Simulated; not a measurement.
```yaml
crystal:
  lattice:
    - [3.48297, 0.00000, 0.00000]
    - [-1.74149, 3.01634, 0.00000]
    - [0.00000, 0.00000, 27.30000]
  atoms:
    - { symbol: Se, position: [0.66667, 0.33333, 0.32298] }
    - { symbol: Ti, position: [0.00000, 0.00000, 0.38048] }
    - { symbol: Se, position: [0.33333, 0.66667, 0.43731] }
    - { symbol: Se, position: [0.33333, 0.66667, 0.56269] }
    - { symbol: Ti, position: [0.00000, 0.00000, 0.61952] }
    - { symbol: Se, position: [0.66667, 0.33333, 0.67702] }
```

Levels used, each named beside its values: PBE+D3(BJ) (plane waves to 420 eV, PAW); PBE (plane waves to 420 eV, PAW); r2SCAN (plane waves to 500 eV, PAW). Geometries and values that name no level are of the first. Scalar-relativistic, without spin–orbit coupling; the runs are not spin-polarised. Its k-point mesh 15×15×1, Fermi–Dirac width 0.05 eV. A dipole correction is on.

Question: Name the layers and their stacking, and give its binding.

Answer: 2 layers of TiSe2, started at antiparallel, no shift (TiSe2 octahedral (1T); facing Se atop Se, which symmetry holds and which is mostly a maximum against sliding).
- step of the vacuum level across the stack (top less bottom) = 0.00 eV
- interaction energy of the frozen layers = -22.8 meV/Å²
- interaction energy without the D3 term at this geometry = +3.3 meV/Å²
- interaction energy at r2SCAN, without a dispersion term, at this geometry = +0.6 meV/Å²
- spacing and interaction energy when relaxed at plain PBE (a flat surface, so the spacing is loose) = 4.3 Å and -0.7 meV/Å²
- work functions of the lower and upper faces = 5.32 and 5.32 eV
